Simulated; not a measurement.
A computed series for Nb: response to strain

Base system: Nb in the bcc (W type) structure (space group Im-3m, No. 229; a = 3.310 Å). Axes: x, y, z lie along the cube axes.

Strains are applied to the cell and any free atomic positions relax; under biaxial strain the out-of-plane vector relaxes too.

Calculations: PBE (PAW; 420 eV plane waves; no SOC).

Candidates:
(a) uniaxial strain ε_xx = −0.28 %
(b) isotropic strain −1.37 %
(c) biaxial strain +3.81 %, plane normal [001], relaxed out of plane

Notes on the quantities. energy relative to the base: free energy F.

### Question
Order them by energy relative to the base, lowest first.

### Answer
(a) uniaxial strain ε_xx = −0.28 % (+0.1 meV/atom), (b) isotropic strain −1.37 % (+17 meV/atom), (c) biaxial strain +3.81 %, plane normal [001], relaxed out of plane (+31 meV/atom)

Without a gap, meshes like the base's 20×20×20 leave anisotropic stresses uncertain by several tenths of a GPa, and small strain energies with them. Stability against distortions was not tested. All final runs are without spin polarisation.
